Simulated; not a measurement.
Surface energy of the (21-31) surface of hcp Be in its 1x1 cell, outermost plane spacing 0.12 Å in the ideal cut, worked from total energies, which count from the potentials' own zero.

Level of theory: r2SCAN, at the PBE geometry (plane waves to 500 eV, PAW).

Slab: 30 atoms, 10.3 Å thick at the start (thin: gaps and levels are the slab's own); k 9x7x1, smearing 0.1 eV, dipole-corrected; single point; on the structure that PBE left under its start's symmetry; no spin, no spin-orbit, no U.

```json
[
 {"quantity": "slab, Be30", "value": "-2793.5939 eV"},
 {"quantity": "bulk cell, Be2, on the slab's in-plane mesh", "value": "-186.6747 eV"},
 {"quantity": "area of one face", "value": "21.810 Å²"}
]
```

### Question
What surface energy follows, as the mean over the slab's two faces?

### Answer
the slab holds N = 15 bulk cells, so E(slab) − N·E(bulk) = 6.527 eV. Divided by 2A = 43.62 Å² this is 149.6 meV/Å², and with 1 eV/Å² = 16.02 J/m², γ = 2.40 J/m².
